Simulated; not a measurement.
Consider a 24-atom cell of (Pb,Zr)O2 started in the rutile structure, site fractions Pb 0.500, Zr 0.500, short-range order 0.00 among the nearest mixed sites of the first mixed sublattice (0 is random, a negative value favours unlike neighbours), space group Pmm2 at the end, an ordered arrangement that its symmetry holds. Its start:

```yaml
crystal:
  lattice:
    - [5.01502, 5.01502, 0.00000]
    - [-4.99356, 4.99356, 0.00000]
    - [0.00000, 0.00000, 6.72429]
  atoms:
    - { symbol: Zr, position: [0.00000, 0.00000, 0.99685] }
    - { symbol: Pb, position: [0.00000, 0.00000, 0.50335] }
    - { symbol: Zr, position: [0.50000, 0.50000, 0.00035] }
    - { symbol: Zr, position: [0.50000, 0.50000, 0.49912] }
    - { symbol: Pb, position: [0.50000, 0.00000, 0.24717] }
    - { symbol: Pb, position: [0.50000, 0.00000, 0.75282] }
    - { symbol: Pb, position: [0.00000, 0.50000, 0.25077] }
    - { symbol: Zr, position: [0.00000, 0.50000, 0.74909] }
    - { symbol: O, position: [0.29901, 0.00000, 0.00027] }
    - { symbol: O, position: [0.30519, 0.00000, 0.49972] }
    - { symbol: O, position: [0.80094, 0.50000, 0.99071] }
    - { symbol: O, position: [0.80183, 0.50000, 0.50751] }
    - { symbol: O, position: [0.50000, 0.31191, 0.24965] }
    - { symbol: O, position: [0.50000, 0.31090, 0.74986] }
    - { symbol: O, position: [0.00000, 0.80722, 0.24288] }
    - { symbol: O, position: [0.00000, 0.80082, 0.75966] }
    - { symbol: O, position: [0.50000, 0.68809, 0.24965] }
    - { symbol: O, position: [0.50000, 0.68910, 0.74986] }
    - { symbol: O, position: [0.00000, 0.19278, 0.24288] }
    - { symbol: O, position: [0.00000, 0.19918, 0.75966] }
    - { symbol: O, position: [0.70099, 0.00000, 0.00027] }
    - { symbol: O, position: [0.69481, 0.00000, 0.49972] }
    - { symbol: O, position: [0.19906, 0.50000, 0.99071] }
    - { symbol: O, position: [0.19817, 0.50000, 0.50751] }
```

The numbers are results of PBE (plane waves to 420 eV, PAW), not measurements. Spin–orbit coupling is left out; with elements this heavy it can move edges by tenths of an eV. Its k-point mesh 4×4×4, Fermi–Dirac width 0.01 eV.

Question: Predict the alloy's volume, bond lengths and gap.

Answer: 
```
Property                                                                                         Value
--------------------------------------------------------  --------------------------------------------
volume per atom                                                                               13.89 Å³
O–Zr bonds (within 1.22 times the sum of covalent radii)  2.125 Å on average, from 2.104 to 2.137 (24)
O–Pb bonds (within 1.22 times the sum of covalent radii)  2.199 Å on average, from 2.157 to 2.236 (24)
PBE gap over the mesh and listed points off it                                                 0.41 eV
```
